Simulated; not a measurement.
Dopant-vacancy pairs in hcp Ru: the barrier for the dopant to change places with the neighbouring vacancy. All values below come from PBE, PAW (plane waves to 420 eV). Climbing-image NEB, static nuclei, no finite-size correction; this step alone does not carry the dopant far. Ag, Hf and In hop within the basal plane; Cu, Ir and Pd hop between adjacent basal planes, so the barriers of the two sets differ by direction as well as by dopant.

| Dopant | Hop (Å) | Neighbours at the saddle | Cell | Barrier (eV) |
|---|---|---|---|---|
| Ag, pair charge 0 | 2.52 | Ru at 2.50, 2 Ru at 2.53, Ru at 2.67, 4 Ru at 2.90 Å | 36 sites, 4×4×4 shifted along c, single points at the geometries of a band on a coarser mesh | 1.19 |
| Cu, pair charge 0 | 2.59 | 4 Ru at 2.46, 4 Ru at 3.02 Å | 36 sites, 4×4×4 shifted along c, single points at the geometries of a band on a coarser mesh | 1.19 |
| Hf, pair charge 0 | 2.38 | Ru at 2.52, 2 Ru at 2.53, Ru at 2.62, 4 Ru at 2.94 Å | 36 sites, 4×4×4 shifted along c, single points at the geometries of a band on a coarser mesh | 0.98 |
| In, pair charge 0 | 2.42 | Ru at 2.53, 2 Ru at 2.55, Ru at 2.65, 4 Ru at 2.93 Å | 36 sites, 4×4×4 shifted along c, single points at the geometries of a band on a coarser mesh | [?] |
| Ir, pair charge 0 | 2.60 | 4 Ru at 2.50, 4 Ru at 3.01, 2 Ru at 3.25 Å | 36 sites, 4×4×4 shifted along c, single points at the geometries of a band on a coarser mesh | 2.50 |
| Pd, pair charge 0 | 2.51 | 4 Ru at 2.52, 4 Ru at 3.02, 2 Ru at 3.28 Å | 36 sites, 4×4×4 shifted along c, single points at the geometries of a band on a coarser mesh | 1.75 |

Question: Some entries are withheld; supply them.

Answer: 
- In, pair charge 0, Barrier (eV): 0.79
